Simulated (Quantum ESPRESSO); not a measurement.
**Several settings converged on Pt3Ti (P4mm, 4 atoms in the cell)**

```yaml
crystal:
  lattice:
    - [3.93960, 0.00000, 0.00000]
    - [0.00000, 3.93960, 0.00000]
    - [0.00000, 0.00000, 3.93960]
  atoms:
    - { symbol: Ti, position: [0.00000, 0.00000, 0.01269] }
    - { symbol: Pt, position: [0.00000, 0.50000, 0.50000] }
    - { symbol: Pt, position: [0.50000, 0.00000, 0.50000] }
    - { symbol: Pt, position: [0.50000, 0.50000, 0.00000] }
```

Base method: PBE, SSSP 1.1.2 efficiency (PBE) pseudopotentials (plane waves; Quantum ESPRESSO).

Base settings: ecutwfc = 50 Ry; ecutrho = 400 Ry; occupations = smearing; smearing = gaussian; degauss = 0.0073499 Ry; potentials = {Ti: ti_pbe_v1.4.uspp.F.UPF, Pt: pt_pbe_v1.4.uspp.F.UPF}; K_POINTS = automatic 3 3 3 0 0 0; conv_thr = 1e-11 Ry; mixing_beta = 0.3.

The count of work is k-points × plane waves × bands × iterations; it is no time. Core times come from one kind of shared machine, to one figure; runs under 30 s give none.

**The cutoff for other potential files**

Level: DFT, PBE, plane waves, PSlibrary PAW (PBE) pseudopotentials.

In this ladder: pseudopotentials = {Ti: Ti.pbe-spn-kjpaw_psl.1.0.0.UPF, Pt: Pt.pbe-n-kjpaw_psl.1.0.0.UPF}. Moved along: ecutrho.

The mesh stays at the base's, so the ladder's end is converged at best in this setting alone.

Only quantities that move along the ladder and can be compared are tabulated.

```csv
ecutwfc,free energy less the last step's (meV/atom),pressure (GPa),largest difference of a force vector from the last step's (eV/Å),count of work / last,core time / last (rough)
27 Ry,577.43,-20.14,0.044,0.047,0.07
33 Ry,146.32,-3.40,0.018,0.12,0.2
42 Ry,27.89,3.16,0.003,0.23,0.3
60 Ry,5.99,4.04,0.001,0.37,0.3
90 Ry,0.78,4.16,0.000,0.96,0.9
120 Ry,0.00,4.16,0.000,1.0,1
```

Coarsest ecutwfc that holds the free energy within 2 meV/atom of the last step, with all finer ones: 90 Ry; the step before is off by 6.0 meV/atom.

Coarsest ecutwfc that holds the pressure within 0.05 GPa of the last step, with all finer ones: 90 Ry; the step before is off by 0.12 GPa.

Coarsest ecutwfc that holds the forces within 0.01 eV/Å of the last step, with all finer ones: 42 Ry, at 0.23 of the last step's count of work and about 0.3 of the last step's time; the step before is off by 0.018 eV/Å.

At the lowest cutoff the pressure lies 24.3 GPa under the last step's, the usual sign of Pulay stress in an incomplete plane-wave basis.

**The density cutoff**

The second cell is the first with its lattice scaled by 0.98.

The mesh stays at the base's, so the ladder's end is converged at best in this setting alone.

Only quantities that move along the ladder and can be compared are tabulated.

| ecutrho | free energy less the last step's (meV/atom) | energy of the compressed cell less the first (meV/atom) | pressure (GPa) | largest difference of a force vector from the last step's (eV/Å) | core time / last (rough) |
|---|---|---|---|---|---|
| 100 Ry | -38.14 | 58.83 | 4.98 | 0.109 | – |
| 200 Ry | -0.11 | 62.27 | 2.83 | 0.001 | – |
| 300 Ry | 0.07 | 62.24 | 2.82 | 0.000 | 0.2 |
| 400 Ry | 0.01 | 62.24 | 2.82 | 0.000 | 0.4 |
| 500 Ry | -0.01 | 62.24 | 2.82 | 0.000 | 0.4 |
| 800 Ry | 0.00 | 62.24 | 2.82 | 0.000 | 1 |

Coarsest ecutrho that holds the free energy within 2 meV/atom of the last step, with all finer ones: 200 Ry; the step before is off by 38 meV/atom.

Coarsest ecutrho that holds the forces within 0.02 eV/Å of the last step, with all finer ones: 200 Ry; the step before is off by 0.11 eV/Å.

Coarsest ecutrho that holds the pressure within 1 GPa of the last step, with all finer ones: 200 Ry; the step before is off by 2.2 GPa.

On the base run: the starting cell has typed, rounded lattice constants, without a prior relaxation at this level. Its lattice was rescaled by up to half a per cent. One atom was moved a little off its site on purpose. Spin polarisation is off. Without a gap this mesh is coarse (it stands for a supercell whose shortest vector is 12 Å).
